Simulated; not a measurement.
Step 4 of a relaxation of a melt-quenched model of amorphous Si₂₄O₄₆F₄. It is a model cell: composition and starting density were chosen by hand, and all elements were melted together.

```yaml
crystal:
  lattice:
    - [10.50433, 0.00000, 0.00000]
    - [0.00000, 10.50433, 0.00000]
    - [0.00000, 0.00000, 10.50433]
  atoms:
    - { symbol: Si, position: [0.70614, 0.79994, 0.12439] }
    - { symbol: Si, position: [0.29750, 0.53630, 0.84422] }
    - { symbol: Si, position: [0.44518, 0.31179, 0.72764] }
    - { symbol: Si, position: [0.68420, 0.49145, 0.69414] }
    - { symbol: Si, position: [0.71347, 0.41592, 0.98174] }
    - { symbol: Si, position: [0.43756, 0.47117, 0.09261] }
    - { symbol: Si, position: [0.85354, 0.42642, 0.46829] }
    - { symbol: Si, position: [0.83654, 0.54983, 0.19864] }
    - { symbol: Si, position: [0.11458, 0.86135, 0.49436] }
    - { symbol: Si, position: [0.02756, 0.07484, 0.90800] }
    - { symbol: Si, position: [0.10734, 0.08720, 0.32510] }
    - { symbol: Si, position: [0.24007, 0.29844, 0.16750] }
    - { symbol: Si, position: [0.08922, 0.71067, 0.25015] }
    - { symbol: Si, position: [0.88145, 0.93473, 0.65883] }
    - { symbol: Si, position: [0.84097, 0.13658, 0.45498] }
    - { symbol: Si, position: [0.64353, 0.93558, 0.35782] }
    - { symbol: Si, position: [0.48055, 0.96286, 0.13156] }
    - { symbol: Si, position: [0.17781, 0.92446, 0.09507] }
    - { symbol: Si, position: [0.17896, 0.29873, 0.87863] }
    - { symbol: Si, position: [0.29864, 0.52763, 0.31268] }
    - { symbol: Si, position: [0.61834, 0.78249, 0.61651] }
    - { symbol: Si, position: [0.32263, 0.79740, 0.68949] }
    - { symbol: Si, position: [0.81591, 0.97490, 0.93774] }
    - { symbol: Si, position: [0.60058, 0.15279, 0.93388] }
    - { symbol: O, position: [0.56086, 0.83699, 0.08050] }
    - { symbol: O, position: [0.58087, 0.46894, 0.04161] }
    - { symbol: O, position: [0.81071, 0.48954, 0.60054] }
    - { symbol: O, position: [0.68631, 0.03061, 0.88391] }
    - { symbol: O, position: [0.87807, 0.07327, 0.59302] }
    - { symbol: O, position: [0.80410, 0.83979, 0.00830] }
    - { symbol: O, position: [0.71374, 0.06098, 0.41203] }
    - { symbol: O, position: [0.00202, 0.85720, 0.60435] }
    - { symbol: O, position: [0.47512, 0.81806, 0.66734] }
    - { symbol: O, position: [0.30571, 0.25381, 0.81109] }
    - { symbol: O, position: [0.15698, 0.00477, 0.44812] }
    - { symbol: O, position: [0.40429, 0.46356, 0.76220] }
    - { symbol: O, position: [0.23966, 0.79301, 0.55683] }
    - { symbol: O, position: [0.13057, 0.77888, 0.11567] }
    - { symbol: O, position: [0.97669, 0.61427, 0.20892] }
    - { symbol: O, position: [0.04213, 0.79839, 0.37079] }
    - { symbol: O, position: [0.90937, 0.07799, 0.00995] }
    - { symbol: O, position: [0.73578, 0.48505, 0.84421] }
    - { symbol: O, position: [0.51100, 0.97421, 0.28491] }
    - { symbol: O, position: [0.21231, 0.19263, 0.27905] }
    - { symbol: O, position: [0.96332, 0.13486, 0.35879] }
    - { symbol: O, position: [0.34659, 0.54865, 0.99274] }
    - { symbol: O, position: [0.13864, 0.98163, 0.95510] }
    - { symbol: O, position: [0.80160, 0.28213, 0.47170] }
    - { symbol: O, position: [0.59067, 0.37470, 0.66685] }
    - { symbol: O, position: [0.38758, 0.32312, 0.11953] }
    - { symbol: O, position: [0.20103, 0.43068, 0.23978] }
    - { symbol: O, position: [0.43000, 0.54370, 0.23084] }
    - { symbol: O, position: [0.16134, 0.26889, 0.03584] }
    - { symbol: O, position: [0.70175, 0.26105, 0.98184] }
    - { symbol: O, position: [0.32971, 0.93927, 0.11169] }
    - { symbol: O, position: [0.52432, 0.20455, 0.81573] }
    - { symbol: O, position: [0.09382, 0.00084, 0.19840] }
    - { symbol: O, position: [0.72690, 0.65363, 0.16040] }
    - { symbol: O, position: [0.62061, 0.82560, 0.46580] }
    - { symbol: O, position: [0.92394, 0.96874, 0.81355] }
    - { symbol: O, position: [0.80081, 0.49150, 0.33755] }
    - { symbol: O, position: [0.28223, 0.67831, 0.78100] }
    - { symbol: O, position: [0.16200, 0.45339, 0.85220] }
    - { symbol: O, position: [0.22047, 0.65899, 0.31273] }
    - { symbol: O, position: [0.05973, 0.20161, 0.82973] }
    - { symbol: O, position: [0.63263, 0.63595, 0.65829] }
    - { symbol: O, position: [0.74280, 0.88359, 0.24923] }
    - { symbol: O, position: [0.52279, 0.09080, 0.05489] }
    - { symbol: O, position: [0.74696, 0.85979, 0.67423] }
    - { symbol: O, position: [0.83060, 0.44794, 0.08137] }
    - { symbol: F, position: [0.00541, 0.43190, 0.46335] }
    - { symbol: F, position: [0.39963, 0.25578, 0.59304] }
    - { symbol: F, position: [0.27935, 0.92346, 0.76094] }
    - { symbol: F, position: [0.33212, 0.49342, 0.45622] }
```

The numbers are results of PBE, scalar-relativistic without spin-orbit coupling (plane waves to 420 eV, PAW), not measurements. Sampling: the zone centre alone; Fermi-Dirac width 0.02 eV; no spin polarisation.

Problem. Give the forces on the atoms.

Solution. 
```
atom     Fx     Fy     Fz
----  -----  -----  -----
Si1   -0.11  -0.06  -0.03
Si2   -0.09   0.03  -0.05
Si3    0.00   0.18   0.17
Si4    0.09  -0.14  -0.01
Si5    0.04   0.05   0.11
Si6    0.06  -0.03  -0.04
Si7   -0.05  -0.03  -0.01
Si8   -0.03   0.06  -0.09
Si9   -0.03   0.02   0.04
Si10  -0.09  -0.05  -0.08
Si11   0.00  -0.05  -0.07
Si12  -0.09  -0.04  -0.05
Si13   0.01  -0.02   0.00
Si14   0.09   0.03  -0.05
Si15   0.06  -0.01   0.01
Si16   0.05   0.00   0.01
Si17  -0.08  -0.07  -0.04
Si18   0.00  -0.01   0.02
Si19   0.06  -0.01   0.02
Si20  -0.08   0.26   0.16
Si21   0.02   0.00  -0.02
Si22  -0.02  -0.14   0.09
Si23   0.01   0.11   0.22
Si24   0.02   0.12   0.12
O25    0.06   0.00   0.03
O26   -0.02   0.03  -0.07
O27    0.06   0.08   0.07
O28    0.01  -0.05  -0.08
O29   -0.04  -0.01   0.04
O30    0.03  -0.01  -0.10
O31   -0.06   0.02  -0.03
O32   -0.02  -0.03  -0.01
O33    0.03   0.13   0.03
O34   -0.09  -0.05   0.00
O35    0.02   0.03   0.04
O36    0.05  -0.12  -0.02
O37   -0.04  -0.04  -0.06
O38   -0.02   0.01  -0.08
O39    0.05  -0.08   0.04
O40    0.00  -0.02   0.03
O41   -0.13  -0.03   0.00
O42   -0.01  -0.02  -0.05
O43    0.00   0.03   0.01
O44    0.08   0.11  -0.01
O45   -0.04   0.02   0.00
O46    0.01   0.00   0.07
O47    0.09   0.01  -0.04
O48   -0.01  -0.01  -0.04
O49   -0.04   0.05  -0.06
O50    0.00   0.08   0.07
O51    0.06  -0.12   0.09
O52   -0.03  -0.10   0.10
O53    0.03   0.06  -0.01
O54   -0.01  -0.05  -0.04
O55    0.07  -0.02   0.03
O56    0.03  -0.06  -0.07
O57   -0.02   0.03   0.04
O58    0.04   0.00   0.02
O59   -0.02  -0.05  -0.02
O60    0.07  -0.03  -0.05
O61   -0.03   0.04   0.06
O62   -0.01   0.05  -0.02
O63   -0.01   0.04   0.01
O64    0.05  -0.07  -0.03
O65    0.03   0.05   0.02
O66   -0.03   0.02   0.03
O67    0.01   0.01   0.06
O68    0.00   0.01  -0.01
O69   -0.05   0.01   0.00
O70   -0.02  -0.04  -0.04
F71    0.03  -0.02   0.00
F72    0.01  -0.05  -0.01
F73    0.02   0.09   0.00
F74   -0.04  -0.07  -0.34
```
(forces in eV/Å)
